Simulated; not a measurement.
Subject: the formation energy of Bi(BC)3 (Pm-3n) from the elements. Reaction: 3 B (R-3m) + Bi (R-3m) + 3 C (graphite) → Bi(BC)3 (Pm-3n). A negative value means that the right-hand side lies lower. The value is per atom of the solid.

Bi(BC)3 (Pm-3n), 14 atoms in the cell; this is a structure built by hand that this text hasn't matched to a measured one, k-point mesh 8×8×8 on the run's own vectors.
```xyz
14
Lattice="4.8777 0.0000 0.0000 0.0000 4.8777 0.0000 0.0000 0.0000 4.8777" Properties=species:S:1:pos:R:3 pbc="T T T"
Bi     0.0000     0.0000     0.0000
Bi     2.4389     2.4389     2.4389
B      1.2194     0.0000     2.4389
B      3.6583     0.0000     2.4389
B      2.4389     1.2194     0.0000
B      2.4389     3.6583     0.0000
B      0.0000     2.4389     1.2194
B      0.0000     2.4389     3.6583
C      1.2194     2.4389     0.0000
C      3.6583     2.4389     0.0000
C      0.0000     1.2194     2.4389
C      0.0000     3.6583     2.4389
C      2.4389     0.0000     1.2194
C      2.4389     0.0000     3.6583
```

B (R-3m), 12 atoms in the cell, k-point mesh 8×8×8 on the run's own vectors. Conventional cell: a = b = 4.861 Å, c = 12.462 Å, α = β = 90.00°, γ = 120.00°.

Bi (R-3m), 2 atoms in the cell, k-point mesh 16×16×16 on the run's own vectors. Conventional cell: a = 4.5321 Å, b = 4.5321 Å, c = 11.6526 Å, α = 90.00°, β = 90.00°, γ = 120.00°.

C (graphite, P6₃/mmc), 4 atoms in the cell, k-point mesh 18×18×6 on the run's own vectors. Conventional cell: a = 2.4650 Å, b = 2.4650 Å, c = 6.7419 Å, α = 90.00°, β = 90.00°, γ = 120.00°.

Computed with an electronic-structure code (plane waves, PAW), the program's default PAW set, cutoff 420 eV. The structures are at rest with PBE+D3(BJ). Neutral cells; Fermi-Dirac smearing of at most 0.10 eV in the solids, energies taken to zero width. Static lattices, no vibrational contributions. No structure search was made; lower ones may exist. The runs are scalar-relativistic, without spin-orbit coupling.

Question: What is the computed value (PBE+D3(BJ))?

Answer: 0.79 eV/atom, for 3 B (R-3m) + Bi (R-3m) + 3 C (graphite) → Bi(BC)3 (Pm-3n).

The program is a code for electronic structure.
